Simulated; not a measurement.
A set of cells, compared by their work function (top / bottom face where they differ).

Cell A: a slab of Co (hcp, P6₃/mmc) cut along (0001), 21 atoms, hexagonal cell of 4.99 Å (21.5 Å²), symmetry P3m1 within 0.02 Å, 9.1 Å thick under 16 Å of vacuum, in-plane vectors held at the crystal's; planes from bottom to top: Co4 × 5 | N; added, foreign or displaced atoms, above the top plane: N bound to 3 Co at 1.77 Å; spin state with PBE: parallel moments, net moment 31.5 μB a cell, k-point mesh 11×11×1.
```yaml
crystal:
  lattice:
    - [4.98667, 0.00000, 0.00000]
    - [2.49334, 4.31858, 0.00000]
    - [0.00000, 0.00000, 25.32625]
  atoms:
    - { symbol: Co, position: [0.00003, 0.00003, 0.31732] }
    - { symbol: Co, position: [0.49994, 0.00003, 0.31732] }
    - { symbol: Co, position: [0.00003, 0.49994, 0.31732] }
    - { symbol: Co, position: [0.50000, 0.50000, 0.31735] }
    - { symbol: Co, position: [0.83333, 0.33333, 0.39465] }
    - { symbol: Co, position: [0.33333, 0.33333, 0.39465] }
    - { symbol: Co, position: [0.83333, 0.83333, 0.39459] }
    - { symbol: Co, position: [0.33333, 0.83333, 0.39465] }
    - { symbol: Co, position: [0.99966, 0.99966, 0.47539] }
    - { symbol: Co, position: [0.50068, 0.99966, 0.47539] }
    - { symbol: Co, position: [0.99966, 0.50068, 0.47539] }
    - { symbol: Co, position: [0.50000, 0.50000, 0.47583] }
    - { symbol: Co, position: [0.83540, 0.33230, 0.55471] }
    - { symbol: Co, position: [0.33230, 0.33230, 0.55471] }
    - { symbol: Co, position: [0.83333, 0.83333, 0.55383] }
    - { symbol: Co, position: [0.33230, 0.83540, 0.55471] }
    - { symbol: Co, position: [0.99731, 0.99731, 0.63578] }
    - { symbol: Co, position: [0.50539, 0.99731, 0.63578] }
    - { symbol: Co, position: [0.99731, 0.50539, 0.63578] }
    - { symbol: Co, position: [0.50000, 0.50000, 0.63013] }
    - { symbol: N, position: [0.16667, 0.16667, 0.67515] }
```

Cell B: a slab of Co (hcp, P6₃/mmc) cut along (0001), 6 atoms, hexagonal cell of 2.49 Å (5.4 Å²), symmetry P3m1 within 0.02 Å, 9.2 Å thick under 16 Å of vacuum, in-plane vectors held at the crystal's; planes from bottom to top: Co × 5 | N; added, foreign or displaced atoms, above the top plane: N bound to 3 Co at 1.77 Å; spin state with PBE: parallel moments, net moment 7.1 μB a cell, k-point mesh 21×21×1.
```
Co5N
1.0
    2.49334     0.00000     0.00000
    1.24667     2.15929     0.00000
    0.00000     0.00000    25.32625
Co N
5 1
Direct
  0.00000   0.00000   0.31647
  0.66667   0.66667   0.39362
  0.00000   0.00000   0.47503
  0.66667   0.66667   0.55318
  0.00000   0.00000   0.63951
  0.33333   0.33333   0.68039
```

Plane-wave PAW calculations with the program, its default PAW set, cutoff 420 eV. The structures are at rest with PBE, within the held lattices. Neutral cells; Fermi-Dirac smearing of at most 0.10 eV in the solids, energies taken to zero width. Larger cells are relaxed from a start prepared with the learned potential CHGNet till forces fall under 0.03 eV/Å, which some starts already meet. No structure search was made; lower ones may exist. The d electrons get no Hubbard U. Spin states are those reached from the starting moments, not proven ground states. Values are for these cell sizes. A dispersion term ran beside these levels; it doesn't touch the electrons. Vacuum level less Fermi level; the slabs are metallic.

What does PBE give for the work function (top / bottom face where they differ) of each cell (eV)?


```csv
cell,PBE
A,5.57 / 4.97
B,6.95 / 4.97
```

With PBE the top face's value of B exceeds that of A by 1.38 eV.
